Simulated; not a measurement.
GaAs (zinc blende), {110} plane, cut in the gap of 2.03 Å between AsGa and AsGa layers, slip along 1/2<110>. One fault in a tilted periodic cell of 8 layers (16.250 Å high, held); atoms relax along the normal alone, which with the held height raises the peaks somewhat. Slip vector 4.063 Å long. k-points: Γ-centred 5×7×2 mesh; occupations: Fermi-Dirac, 0.050 eV; spin polarisation not allowed. Spin-orbit coupling is left out.

Q: Estimate the shape of the fault-energy line (peak, inner minima, steepest slope) that PBE returns for this input.

A: 
- highest fault energy on the line: 1330 mJ/m² at 0.50 of the slip
- inner minima (faults that can rest on this line): none on the points computed
- steepest rise (ideal shear stress of rigid slip, from neighbouring points): 10 GPa
- pressure of the held cell at the peak: 0.08 GPa
(fraction of slip, γ (mJ/m²)): (0.000, 0); (0.083, 54); (0.167, 218); (0.250, 489); (0.333, 840); (0.417, 1179); (0.500, 1333); (0.583, 1178); (0.667, 837); (0.750, 486); (0.833, 215); (0.917, 50)
